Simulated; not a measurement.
Step 10 of a relaxation of a melt-quenched model of amorphous In$_{9}$Ga$_{9}$Zn$_{9}$O$_{36}$H$_{2}$. It is a model cell: composition and starting density were chosen by hand, and all elements were melted together.

```
CELL_PARAMETERS angstrom
      9.65176    -0.04990     0.06935
     -0.04990     8.96670     0.18432
      0.06935     0.18432     9.62902
ATOMIC_POSITIONS crystal
  In 0.81611 0.52125 0.78059
  In 0.19293 0.04558 0.14825
  In 0.78582 0.48016 0.41812
  In 0.98412 0.78512 0.60272
  In 0.80515 0.10067 0.75663
  In 0.26585 0.63370 0.74026
  In 0.22572 0.05747 0.75818
  In 0.09829 0.35429 0.59965
  In 0.50647 0.30387 0.65122
  Ga 0.92787 0.10095 0.39795
  Ga 0.64755 0.77922 0.93816
  Ga 0.08312 0.38731 0.25384
  Ga 0.67863 0.28995 0.09846
  Ga 0.00087 0.24991 0.97388
  Ga 0.81333 0.57019 0.08786
  Ga 0.49373 0.07965 0.94483
  Ga 0.34693 0.73150 0.07816
  Ga 0.81204 0.98720 0.13268
  Zn 0.32122 0.81973 0.41740
  Zn 0.33164 0.37379 0.96030
  Zn 0.03627 0.75081 0.27887
  Zn 0.55681 0.09453 0.33999
  Zn 0.04328 0.82056 0.95217
  Zn 0.60323 0.74749 0.29825
  Zn 0.54837 0.88759 0.65307
  Zn 0.41833 0.47753 0.35107
  Zn 0.28891 0.18541 0.40588
  O  0.32523 0.39470 0.73353
  O  0.48249 0.27112 0.43407
  O  0.95350 0.55066 0.24444
  O  0.90850 0.92102 0.29681
  O  0.57326 0.57235 0.45523
  O  0.13437 0.84328 0.76787
  O  0.36231 0.01088 0.30154
  O  0.05938 0.54941 0.70017
  O  0.70062 0.08670 0.97381
  O  0.01096 0.20976 0.78573
  O  0.65451 0.57475 0.92665
  O  0.31404 0.59277 0.95026
  O  0.98104 0.03910 0.02817
  O  0.14036 0.34576 0.06739
  O  0.84150 0.36554 0.99991
  O  0.49546 0.26491 0.04112
  O  0.88126 0.00052 0.56809
  O  0.46751 0.08014 0.74168
  O  0.70917 0.87536 0.77291
  O  0.93107 0.31060 0.45019
  O  0.91088 0.66776 0.94053
  O  0.68451 0.46635 0.21640
  O  0.81920 0.63163 0.57767
  O  0.16965 0.81372 0.11613
  O  0.08252 0.17010 0.28562
  O  0.72190 0.79012 0.12761
  O  0.40499 0.75049 0.60056
  O  0.71851 0.31683 0.69526
  O  0.41005 0.68318 0.25608
  O  0.73537 0.14637 0.24420
  O  0.47331 0.86703 0.98423
  O  0.18063 0.14221 0.56690
  O  0.62372 0.90968 0.44599
  O  0.28741 0.10953 0.95694
  O  0.13319 0.76143 0.44936
  O  0.22268 0.41275 0.38462
  H  0.72434 0.92145 0.46803
  H  0.53424 0.63477 0.53029
```

The numbers are results of PBE, scalar-relativistic without spin-orbit coupling (plane waves to 420 eV, PAW), not measurements. Sampling: the zone centre alone; Fermi-Dirac width 0.02 eV; no spin polarisation.

Question: List the forces that the calculation returns.

Answer: 
| atom | Fx | Fy | Fz |
|---|---|---|---|
| In1 | 0.08 | -0.01 | 0.10 |
| In2 | 0.16 | -0.11 | -0.34 |
| In3 | -0.03 | -0.05 | -0.01 |
| In4 | 0.01 | -0.04 | 0.03 |
| In5 | 0.01 | 0.02 | 0.08 |
| In6 | -0.02 | 0.00 | 0.02 |
| In7 | 0.04 | 0.12 | 0.04 |
| In8 | 0.00 | -0.01 | 0.03 |
| In9 | -0.04 | 0.01 | 0.00 |
| Ga10 | 0.09 | 0.05 | 0.07 |
| Ga11 | -0.07 | 0.01 | 0.05 |
| Ga12 | -0.07 | -0.01 | 0.01 |
| Ga13 | -0.07 | -0.03 | -0.01 |
| Ga14 | -0.06 | 0.02 | -0.25 |
| Ga15 | 0.06 | 0.02 | 0.01 |
| Ga16 | -0.05 | -0.02 | 0.08 |
| Ga17 | -0.02 | 0.05 | -0.01 |
| Ga18 | -0.04 | -0.03 | 0.08 |
| Zn19 | 0.05 | -0.05 | 0.02 |
| Zn20 | -0.08 | -0.02 | 0.03 |
| Zn21 | -0.05 | -0.06 | -0.05 |
| Zn22 | -0.03 | 0.05 | -0.01 |
| Zn23 | 0.00 | 0.04 | 0.02 |
| Zn24 | -0.04 | -0.08 | -0.09 |
| Zn25 | -0.05 | 0.03 | 0.00 |
| Zn26 | 0.00 | 0.02 | -0.02 |
| Zn27 | 0.01 | 0.04 | -0.10 |
| O28 | -0.01 | -0.04 | 0.00 |
| O29 | 0.06 | -0.01 | 0.01 |
| O30 | 0.05 | 0.03 | -0.02 |
| O31 | -0.08 | -0.05 | -0.12 |
| O32 | 0.01 | -0.01 | 0.02 |
| O33 | -0.02 | 0.00 | -0.02 |
| O34 | -0.04 | 0.06 | 0.03 |
| O35 | 0.01 | 0.07 | -0.01 |
| O36 | -0.03 | -0.03 | -0.06 |
| O37 | -0.01 | -0.03 | -0.01 |
| O38 | -0.05 | -0.01 | -0.01 |
| O39 | 0.04 | -0.11 | -0.01 |
| O40 | 0.03 | -0.07 | 0.03 |
| O41 | 0.11 | 0.10 | 0.07 |
| O42 | 0.01 | 0.00 | 0.03 |
| O43 | 0.01 | 0.00 | -0.01 |
| O44 | -0.03 | 0.02 | 0.06 |
| O45 | 0.01 | -0.02 | -0.05 |
| O46 | 0.02 | -0.02 | 0.00 |
| O47 | -0.08 | 0.07 | -0.02 |
| O48 | -0.01 | 0.01 | -0.05 |
| O49 | -0.02 | -0.02 | -0.04 |
| O50 | -0.05 | 0.03 | 0.05 |
| O51 | 0.01 | -0.01 | -0.02 |
| O52 | 0.05 | 0.07 | 0.28 |
| O53 | 0.03 | 0.03 | 0.00 |
| O54 | -0.01 | -0.01 | -0.02 |
| O55 | -0.01 | 0.04 | -0.02 |
| O56 | 0.01 | 0.05 | 0.00 |
| O57 | 0.00 | -0.02 | -0.03 |
| O58 | 0.07 | 0.00 | 0.03 |
| O59 | -0.07 | -0.07 | 0.03 |
| O60 | 0.21 | 0.03 | 0.09 |
| O61 | 0.04 | 0.00 | 0.03 |
| O62 | 0.02 | 0.02 | 0.02 |
| O63 | 0.10 | 0.01 | -0.01 |
| H64 | -0.24 | -0.04 | -0.11 |
| H65 | 0.03 | -0.03 | 0.05 |
(forces in eV/Å)
